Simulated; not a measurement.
Starting geometry of a relaxation of a model of amorphous Si34O68 on fcc Al (001), as a machine-learned potential (CHGNet) left it. It is a model cell: composition and starting density were chosen by hand. The Al was set up as an fcc (001) slab, but in this geometry it has lost its crystal order and some of it has mixed with the oxide.

```xyz
166
Lattice="11.4324 0.0000 0.0000 0.0000 11.4324 0.0000 0.0000 0.0000 20.5434" Properties=species:S:1:pos:R:3 pbc="T T T"
Al     0.2505     2.2991    19.8579
Al     1.7710     4.6545    19.1647
Al     2.1642     8.2448    16.7943
Al     1.7797     0.4843     1.3516
Al     2.9484     2.0050    20.0868
Al     4.7262     3.6212    18.6266
Al     3.8550     6.8220    18.7561
Al     3.7225     9.2537    20.0616
Al     6.8929     3.4684     0.4896
Al     6.9573     5.1750    18.6209
Al     6.6296     7.5871    20.1217
Al     6.2301    10.7215     0.1090
Al     8.2723     1.3684     0.7112
Al    10.3130     5.3337    18.8604
Al     1.1363     7.8172    19.3846
Al     8.7581    10.1582    20.1053
Al    10.0226    10.3172     1.8134
Al    10.6824     1.6627     1.6998
Al    10.3683     7.2921     0.8576
Al     0.9314     9.3645     0.9051
Al     3.3846     0.1893     3.6348
Al     3.1566     2.7986     2.5652
Al     3.0963     5.7805     2.3925
Al     3.2220     8.9428     2.1658
Al     5.8047     0.4637     2.4321
Al     5.3955     4.3021     2.4603
Al     5.0926     5.5868     4.9077
Al     5.4407     7.1794     2.7363
Al     7.8280     1.9764     3.3771
Al     9.2772     3.9745     1.7378
Al     7.4662     5.9265     1.4472
Al     8.0371     8.3577     2.3512
Al     0.9725     1.7481     3.7228
Al     0.6364     4.4893     2.6873
Al     0.8189     7.3865     2.9485
Al     0.9774    10.2141     3.5918
Al     2.7232     2.0078     5.7411
Al     2.6171     4.5284     4.7980
Al     3.0648     7.5046     4.5709
Al     5.2229     9.5569     3.8823
Al     5.2371     2.4305     4.5247
Al     7.5422     4.5799     4.1703
Al     7.3696     7.6058     4.9176
Al     7.7264    10.5026     3.9886
Al    10.1364     3.2834     4.1609
Al     9.6671     6.1588     3.3864
Al    10.0846     8.8282     4.1176
Al    10.0078     0.3610     4.0507
Al    11.3184     1.0521     6.1224
Al     0.7739     3.6097     6.7302
Al     0.2171     5.8222     5.3198
Al    11.4104    10.4595     7.7251
Al     2.5410    10.8068     6.2066
Al     3.3526     1.6771     9.9331
Al     3.8798     4.1518     7.7510
Al     2.1829     7.9825     7.0281
Al     4.4588    10.9729     8.8219
Al     5.5717     1.9758     7.2097
Al     6.7873     4.9306     7.3585
Al     4.9149     8.9763     6.4124
Al     7.4670    10.8431     7.8726
Al     9.9268     3.4014     8.2883
Al     8.8688     5.6498     6.2481
Al     8.9702     9.2743     6.4936
Si     2.7526     2.8267    15.0506
Si     1.4830     3.6948     9.7379
Si     9.9882     2.5304    15.4255
Si    10.5507     0.8560    12.8699
Si     0.7675     7.4347    14.2652
Si     7.1191     7.7014    16.8212
Si     5.4972     7.5871    11.5596
Si     4.6935     0.3397    18.1642
Si     2.6403    10.4481    11.5399
Si    10.3629     6.5564    11.1674
Si     7.1535     4.0717    13.1175
Si     4.7299     3.6837    16.1169
Si     2.2916     0.9194    16.2655
Si     7.0506    10.8074    10.6398
Si    11.0249    10.1323    17.7934
Si     1.0395     7.6492    11.9046
Si     1.8942     5.4904    11.3050
Si     8.3222     6.8645    12.2819
Si    10.7657     9.7962    14.7397
Si     9.3643     7.9704    14.7253
Si     1.1306     1.8350    12.1091
Si    10.9296     7.3170     8.1552
Si     0.5403     3.7996    14.6940
Si     4.8017     6.8616     8.6885
Si     0.3909     1.0129    17.6757
Si     7.1841    10.7692    16.6342
Si     9.7768     0.6330     9.8570
Si     6.4107     0.7593    14.0295
Si     4.5763     5.7925    12.7826
Si     4.6198     6.0441    15.8391
Si     0.7412     5.3181    16.4159
Si     0.2925     4.1143    12.3654
Si     6.8626     2.9092    15.1420
Si     4.2806    10.0090    13.1761
O      6.4216     3.5185    19.2783
O      8.6053     4.4816     7.7242
O      0.8748     9.0345    14.8498
O      1.4301     2.0331    10.3502
O      5.6273     4.5460    12.7654
O      4.1242    10.4660     7.1517
O      4.5142     1.2923     8.5923
O      2.8453     8.5294    18.6185
O      5.0595     5.4512    18.7593
O      2.2457     6.3298    19.5285
O      8.0886     5.4312    13.0607
O      8.3314     8.0178    13.4615
O      0.2995     3.8973     8.5604
O      2.9462     3.2342     9.0243
O      4.8784     7.8394    19.8521
O      3.1845     3.7415    19.6888
O      1.3350     6.8217    15.8370
O     10.8544    10.7831    13.4674
O      3.3210     5.1303    12.0044
O      7.0816    11.0342    15.0283
O     10.5927     6.8897    14.4703
O      8.6445     5.0320    19.0854
O     10.4382     6.3492     6.8653
O      3.1568    11.1833    10.0439
O      5.7022     3.6327     7.9532
O     10.1643     6.7710     9.4806
O      7.0869     7.2501    11.2780
O      8.3848    11.1342     9.5051
O      0.5834     8.7303    17.8011
O      6.1200     0.3650    17.3961
O      9.6814     0.6512    11.4993
O      9.7264     1.6065    14.0661
O     10.4425     4.8801    11.5622
O      6.3000     6.3936     8.2577
O     10.4375    10.3071    16.2468
O     10.3859     8.8648     7.7003
O      4.1298     6.3012    14.2966
O      6.1163     6.7408    15.9705
O      9.7446     9.8460    18.7209
O      7.6682     0.2418    19.9486
O      3.7737     5.6265     8.6976
O      4.8483    10.5852    19.3516
O      5.3775     9.0396    12.3312
O      3.6951     6.9889    16.9156
O      4.8188     7.7292    10.0779
O     10.6305     2.6014     6.8350
O      3.4646     0.0739    17.1438
O      1.6196     9.7356     7.4099
O     10.7760     5.5613    17.1902
O      7.1992     9.2438    20.0382
O      9.4660     2.1094     9.3004
O      1.8976     0.3374    12.1779
O      8.4774     3.1498    15.7399
O      7.1222     7.0773    18.3794
O      8.5893     7.5978    16.1367
O     11.0230    11.2158     9.2675
O      6.9887     0.9889     7.3430
O      3.9910     7.9472     7.6439
O     10.9690     6.8339    19.6949
O      6.5780     9.2386    16.9232
O      4.9999     0.0800    13.4772
O      4.4338     1.7037    19.0508
O     10.5472     1.7260    16.7308
O      0.0905     4.1144    19.5331
O      1.1015     7.2613     8.2183
O      6.1012    10.4262     9.2249
O      1.6734     9.1377    11.2600
O      1.8729     4.7442    17.4245
```

These are PBE, scalar-relativistic without spin-orbit coupling (plane waves to 420 eV, PAW) values and carry that method's errors. Sampling: a 2×2×1 Γ-centred mesh; Fermi-Dirac width 0.1 eV; no spin polarisation. The cell may change along c alone.

Bonds are counted up to Al-Al 2.66 Å, Al-Si 2.55 Å, Al-O 2.18 Å, Si-Si 2.60 Å, Si-O 1.96 Å, O-O 1.58 Å. Two cations that share two anions don't count as bonded, nor two that share one unless they lie closer than Al-Al 2.59 Å, Al-Si 2.48 Å, Si-Si 2.38 Å.

**Question.** What does the relaxation do?

**Answer.** The energy falls by 79 meV/atom in 83 steps, and the largest force component goes from 1.62 to 0.026 eV/Å. Self-consistency was reached. The volume changes by -2.0 %, to 2632.4 Å³ (the energy change holds a step of up to some meV/atom where a fresh plane-wave basis is taken at the new cell). Stress components of up to 0.8 GPa stay. Mean coordination at one set of cut-offs (metal atoms count anions alone where O, N, F or Cl are present; crystal and film together): Al 1.38 to 1.31, Si 3.76 to 3.88, O 2.47 to 2.40.

**Question.** How do the atoms move (Å, apart from the cell's own change and a common shift)?

**Answer.** 
```
atom     dx     dy     dz
----  -----  -----  -----
Al48  -1.28  -1.44   0.46
Al54  -0.89   0.41  -1.62
Al33  -1.21  -1.36   0.02
Si78   0.10   1.50   0.82
Al37  -1.68  -0.23   0.05
Al3    0.47   1.25  -1.03
O164  -0.02   1.21   0.99
Al44  -1.15   0.10  -1.02
Al42   0.57   1.40  -0.21
Al49  -1.49  -0.20  -0.05
Al16  -0.81   0.03  -1.21
Al13   0.06  -1.30   0.38
O112  -0.47   0.70  -1.04
Al40  -0.94   0.82   0.42
O106   0.23   0.35  -1.24
Al51   0.45   1.20   0.11
Al34  -0.36  -1.11   0.54
O144  -1.24  -0.01  -0.30
Al23   1.25   0.27   0.08
Al25  -0.65   1.09   0.08
Al28   0.88   0.72   0.54
Al26   0.79  -0.29   0.83
Al21  -0.80   0.81   0.16
Al61  -0.09   0.75   0.85
Al35   1.01  -0.24  -0.43
Al41  -0.92   0.38   0.49
Al46   1.09  -0.02  -0.16
O126   0.04   0.74   0.78
Al36   0.90  -0.34  -0.42
Al45  -0.65   0.34   0.74
Al15  -0.28  -0.64  -0.77
O109  -0.12  -0.69  -0.75
Al43  -0.09   0.36   0.96
Al8   -0.23  -0.21  -0.97
Al50  -0.34   0.72  -0.63
O103  -0.08  -0.68  -0.73
Al24   0.95  -0.07  -0.23
Al64  -0.26   0.61   0.70
Si75  -0.11  -0.71  -0.61
O102  -0.18   0.48  -0.78
O135   0.24  -0.81  -0.38
Si85   0.37  -0.19   0.82
O136   0.39  -0.76  -0.33
Al20   0.80  -0.10  -0.39
O128  -0.59  -0.53  -0.42
Al47   0.87   0.19  -0.11
Al5    0.61  -0.02   0.64
O104   0.46   0.60   0.47
O110   0.01  -0.88   0.12
Al55  -0.02   0.78  -0.40
Al53   0.48   0.63   0.37
O141  -0.20  -0.56   0.63
Al17   0.72  -0.07  -0.45
O129   0.62   0.50   0.28
Al57   0.01   0.61   0.57
O147   0.74   0.26   0.30
O155  -0.10   0.61   0.56
Al32   0.83   0.07  -0.07
O145  -0.42   0.39   0.61
O142   0.41  -0.56  -0.46
O115   0.39  -0.56  -0.46
O158  -0.21  -0.62  -0.47
Si94   0.30  -0.65  -0.33
O111  -0.42   0.43  -0.51
Si66  -0.29   0.40  -0.59
Al22  -0.18   0.74   0.01
Al7    0.22  -0.48  -0.55
O105  -0.38   0.57   0.33
Al9    0.23  -0.64   0.31
O117   0.17  -0.12  -0.71
Al60   0.30   0.60   0.30
Al19   0.67   0.26   0.05
Si93   0.17  -0.51  -0.47
O163   0.06   0.62   0.30
O113  -0.22  -0.18  -0.58
O156   0.11   0.61   0.20
Al56   0.12   0.57   0.29
Si90  -0.34  -0.54   0.01
O166   0.26  -0.53  -0.23
O122   0.16  -0.58   0.17
O121   0.26   0.57   0.03
Al58  -0.17   0.42   0.41
Si91   0.23   0.48   0.29
O139  -0.18   0.56  -0.14
O108   0.14  -0.13  -0.58
Al38   0.04   0.60  -0.03
Si65  -0.28  -0.52  -0.03
O123  -0.21   0.55  -0.06
Si77  -0.30  -0.49   0.12
Al59  -0.07   0.55   0.19
Si76   0.01  -0.57  -0.12
Si70   0.02  -0.53  -0.24
O146   0.10   0.56  -0.11
Si97  -0.10  -0.41  -0.38
Si92   0.18  -0.53  -0.08
O132  -0.10   0.47   0.27
Al10   0.26  -0.18   0.43
Si82  -0.03  -0.50  -0.17
Al12  -0.27  -0.43   0.12
O149   0.20   0.44   0.19
Si68   0.26  -0.15   0.42
O134  -0.01   0.43   0.29
O130  -0.14  -0.43   0.24
Si88  -0.11   0.47   0.17
O160   0.41  -0.19   0.23
Si98  -0.17  -0.33   0.35
Al63   0.35   0.35   0.11
O100  -0.14   0.48   0.07
O151  -0.32  -0.37  -0.01
Al27   0.26   0.36   0.21
O159   0.06  -0.44   0.21
O161  -0.37  -0.15   0.29
Al11  -0.28  -0.17  -0.36
Si86   0.07   0.45   0.16
Al31  -0.48  -0.01  -0.04
O107   0.25  -0.38  -0.17
O99    0.23  -0.17   0.38
O120   0.29  -0.31  -0.20
Al6    0.30  -0.35   0.05
Al29   0.22  -0.40   0.03
Si87  -0.33  -0.29   0.12
Al30  -0.15   0.18   0.38
O118   0.26  -0.36   0.06
Si84   0.09  -0.43  -0.01
Al2    0.29  -0.26  -0.20
O138  -0.33  -0.24   0.14
Al39   0.18   0.35   0.17
Si95   0.29  -0.28  -0.12
Al62  -0.33   0.15  -0.22
Si67  -0.27  -0.28   0.15
Al52   0.03   0.41   0.04
Al18  -0.37   0.05  -0.16
O143  -0.14   0.20   0.33
O119   0.15  -0.36   0.04
O162   0.33  -0.20   0.00
O131   0.32  -0.14  -0.14
O152   0.05  -0.34  -0.16
O154  -0.03   0.36   0.07
Al14   0.25  -0.21   0.14
Si89  -0.29  -0.15   0.12
O114   0.21  -0.27  -0.03
O148  -0.21  -0.22  -0.12
Si83  -0.04  -0.32   0.08
Si96   0.27  -0.16   0.07
O157   0.14  -0.22   0.19
O165  -0.13  -0.15   0.25
Si69   0.09  -0.30   0.01
O101   0.00  -0.30   0.09
O153   0.14  -0.26   0.05
O116  -0.02  -0.29   0.06
O127  -0.18   0.00   0.20
Si71   0.02  -0.19   0.19
O137  -0.12  -0.01   0.23
Al4   -0.22   0.06  -0.09
Si73   0.01  -0.19   0.14
Si81   0.02  -0.15  -0.19
O140  -0.18  -0.16   0.02
O124   0.12   0.19   0.08
Si80   0.06  -0.22   0.00
O133  -0.09  -0.19   0.03
Si79  -0.14  -0.09   0.12
Al1    0.05  -0.18   0.09
Si72  -0.13  -0.10   0.08
Si74   0.08  -0.16   0.00
O150   0.03  -0.06  -0.10
O125   0.03   0.00   0.07
```
